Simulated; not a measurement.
## A computed series for WSi2: response to strain and stress

The reference is WSi2 (space group I4/mmm, No. 139; relaxed with 0.1 eV smearing).

```
CELL_PARAMETERS angstrom
     -1.61446     1.61446     3.93486
      1.61446    -1.61446     3.93486
      1.61446     1.61446    -3.93486
ATOMIC_POSITIONS crystal
  W  0.00000 0.00000 0.00000
  Si 0.33452 0.33452 0.00000
  Si 0.66548 0.66548 0.00000
```

Cartesian axes are those of the cell as printed.

Strains are applied to the cell and any free atomic positions relax; under biaxial strain the out-of-plane vector relaxes too; under stress the whole cell relaxes.

All numbers come from PBE, spin-orbit coupling left out.

Candidates:
(a) uniaxial stress, 8 GPa compression along x
(b) biaxial strain +0.53 %, plane normal [001], relaxed out of plane
(c) uniaxial stress, 0.5 GPa compression along z

Notes on the quantities. energy relative to the base: free energy F.

Q: Order them by energy relative to the base, highest first.

A: (a) uniaxial stress, 8 GPa compression along x (+7.0 meV/atom), (b) biaxial strain +0.53 %, plane normal [001], relaxed out of plane (+1.2 meV/atom), (c) uniaxial stress, 0.5 GPa compression along z (0.0 meV/atom)

Stability under load was not tested beyond the relaxation. All final runs are without spin polarisation.
